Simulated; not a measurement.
rock-salt TaN (0 0 1) on 3C silicon carbide (0 0 1) (film strained to the substrate, faces as cut)

A periodic stack without vacuum, rock-salt TaN (0 0 1) on 3C silicon carbide (0 0 1) (film strained to the substrate, faces as cut): substrate slab C6Si5, film N6Ta6, surface cells [[1, 0], [1, 1]] and [[1, 0], [1, 1]], film strained by -0.8 and -0.8 %, faces C/C and NTa/NTa as cut (like faces can put a slab off its formula).

The start was prepared with a machine-learned potential, and the result is one local minimum, with the in-plane cell held and forces under 0.04 eV/Å; the film can end far from its bulk form.

Computed with PBE (plane waves to 420 eV, PAW). Scalar-relativistic, without spin–orbit coupling; the runs are not spin-polarised; PBE gaps are too small against experiment. Its k-point mesh 10×10×1, Fermi–Dirac width 0.05 eV.

The interface area comes out as 9.6 Å², the period is 26.20 Å and the gaps between the outermost planes at the two interfaces comes out as 1.53 and 1.60 Å. The Si–Ta contacts across the interfaces within 1.22 times the sum of covalent radii is 5, mean 3.26 Å. The C–Ta contacts across the interfaces within 1.22 times the sum of covalent radii is 4, mean 2.20 Å, the hole barrier (PBE, at the middle of a substrate layer that carries a field) is 0.54 eV and the electron barrier (PBE, at the middle of a substrate layer that carries a field) comes out as 0.83 eV. The slope of the mean potential energy in the substrate comes out as +7.3 MV/cm × e.

```
Ta6C6N6Si5
1.0
    3.09705     0.00004    -0.06139
   -0.00005     3.09715     0.03089
    0.52008    -0.25852    26.19281
C Si N Ta
6 5 6 6
Direct
  0.78665   0.49856   0.12442
  0.28666   0.99849   0.04032
  0.78667   0.49850   0.29153
  0.28667   0.99855   0.20798
  0.78667   0.49826   0.45792
  0.28667   0.99840   0.37498
  0.78667   0.99854   0.16663
  0.28665   0.49847   0.08310
  0.78667   0.99846   0.33370
  0.28667   0.49853   0.25017
  0.28667   0.49835   0.41747
  0.78668   0.99775   0.61182
  0.28667   0.49799   0.53940
  0.78668   0.99735   0.78512
  0.28668   0.49751   0.70974
  0.78668   0.99722   0.95502
  0.28671   0.49715   0.88413
  0.28669   0.49773   0.62055
  0.78668   0.99811   0.51644
  0.28669   0.49731   0.79589
  0.78668   0.99753   0.69937
  0.28667   0.49730   0.97907
  0.78674   0.99715   0.87452
```
